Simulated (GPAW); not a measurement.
Worked example: self-consistent single point of BAs (Imm2, 2 atoms in the cell) in GPAW.

Level of theory: PBE, GPAW PAW datasets PBE (gpaw-data 1.0.1) (plane waves; GPAW).

The change in words: 1 x 1 x 1 supercell, one B atom moved by 0.02 angstrom along z. Reference geometry:
```yaml
crystal:
  lattice:
    - [0.00000, 2.38283, 2.38283]
    - [2.38283, 0.00000, 2.38283]
    - [2.38283, 2.38283, 0.00000]
  atoms:
    - { symbol: B, position: [0.00000, 0.00000, 0.00000] }
    - { symbol: As, position: [0.25000, 0.25000, 0.25000] }
```

Reference input (self-consistent single point, DFT PBE, plane waves, GPAW PAW datasets PBE (gpaw-data 1.0.1)): mode = pw; ecut = 950 eV; xc = PBE; kpts = 8 8 8; mesh shift (steps) = 0 0 0; occupations.name = fermi-dirac; occupations.width = 0.02 eV; nbands = -4; convergence.density = 1e-05 e/electron; convergence.bands = -2; symmetry.symmorphic = false; symmetry.tolerance = 0.0005. This run's input differs from it in these lines:

```diff
@@ -8,3 +8,3 @@
                     [2.382830, 2.382830, 0.000000]],
-              scaled_positions=[[0.000000, 0.000000, 0.000000],
+              scaled_positions=[[0.004197, 0.004197, -0.004197],
                                 [0.250000, 0.250000, 0.250000]],
```

Log, with long lists cut:

```
     iter     time        total  log10-change:
                         energy   eigst   dens
iter:   1 --:--:--   -11.986971   +0.70
iter:   2 --:--:--   -11.871104   -0.62  -0.71
iter:   3 --:--:--   -11.413319   -0.73  -0.75
iter:   4 --:--:--   -11.408756   -2.20  -1.23
iter:   5 --:--:--   -11.403290   -2.14  -1.29
iter:   6 --:--:--   -11.403258   -2.80  -1.84
iter:   7 --:--:--   -11.399877c  -3.00  -1.83
iter:   8 --:--:--   -11.399301c  -3.97  -2.25
iter:   9 --:--:--   -11.399291c  -5.40  -3.08
iter:  10 --:--:--   -11.399284c  -5.49  -3.11
iter:  11 --:--:--   -11.399283c  -6.34  -3.65
iter:  12 --:--:--   -11.399283c  -7.62c -4.64
iter:  13 --:--:--   -11.399283c  -8.50c -4.83
iter:  14 --:--:--   -11.399283c  -8.49c -4.86
iter:  15 --:--:--   -11.399283c  -9.12c -4.74
iter:  16 --:--:--   -11.399283c  -9.87c -5.02c
Converged after 16 iterations.

Dipole moment: (-4.038734, -4.038734, -4.401535) |e|*Ang

Energy contributions relative to reference atoms: (reference = -62172.463167)

Kinetic:        +20.929182
Potential:      -18.454023
External:        +0.000000
XC:             -13.870905
Entropy (-ST):   -0.000000
Local:           -0.003537
SIC:             +0.000000
--------------------------
Free energy:    -11.399283
Extrapolated:   -11.399283

Showing only first 2 kpts
 Kpt  Band  Eigenvalues  Occupancy
  0     2      8.07111    2.00000
  0     3      8.21149    2.00000
  0     4     11.26153    0.00000
  0     5     11.36870    0.00000

  1     2      5.79155    2.00000
  1     3      7.46099    2.00000
  1     4     11.94420    0.00000
  1     5     12.21663    0.00000

Fermi level: 8.64216

Gap: 1.044 eV
Transition (v -> c):
   [... lines left out ...]
Direct/indirect transitions are different
Direct gap: 3.050 eV
Transition at: (s=0, k=0, n=3, [0.00, 0.00, 0.00])
Energy (eV): -11.399283

Forces in eV/Ang:
  0 B     0.00000   -0.00000   -0.34364
  1 As    0.00000   -0.00000    0.34375

Stress tensor:
    -0.027575    -0.005886     0.000000
    -0.005886    -0.027575     0.000000
     0.000000     0.000000    -0.027337
Stress (GPa, Voigt): [-4.4181 -4.4181 -4.3798  0.      0.     -0.9431]
```

The run converged in 16 iterations. GPAW prints stress with tension positive. Against the reference run the free energy goes up by 1.7 meV/atom, the largest force goes from 0.000 to 0.344 eV/Å and the gap on the mesh goes from 1.189 to 1.044 eV.

The starting cell has typed, rounded lattice constants, without a prior relaxation at this level. Its lattice was rescaled by up to half a per cent. For this run, on top of that: 1 x 1 x 1 supercell, one B atom moved by 0.02 angstrom along z.
